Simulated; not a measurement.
The parent structure is LiC (space group Immm, No. 71; a = 3.5736 Å, b = 4.8048 Å, c = 5.3052 Å).

Level of theory: PBEsol, PAW, cutoff 420 eV, no SOC, earlier PAW set.

Base values:

| Item | Result |
|---|---|
| Gap character | indirect, W → Γ |
| Electron mass | 1.3 mₑ along a, 0.42 mₑ along b, 0.47 mₑ along c (at Γ) |

Now apply this change: every lattice vector is stretched by 2.22 %, atoms relaxed at fixed cell.

**Question.** What happens to the gap character, electron mass, largest internal atomic displacement and mean gap deformation potential ΔEg/Δln V?

**Answer.** The gap character remains indirect, W → Γ; the electron mass becomes 1.3 mₑ along a, 0.45 mₑ along b, 0.51 mₑ along c (at Γ) (base: 1.3 mₑ along a, 0.42 mₑ along b, 0.47 mₑ along c (at Γ)); the largest internal atomic displacement amounts to 0.012 Å; the mean gap deformation potential ΔEg/Δln V amounts to +1.8 eV.

The cells carry an imposed strain or load. Effective masses come from finite differences of ±0.01 Å⁻¹. No phonon test of stability was made.
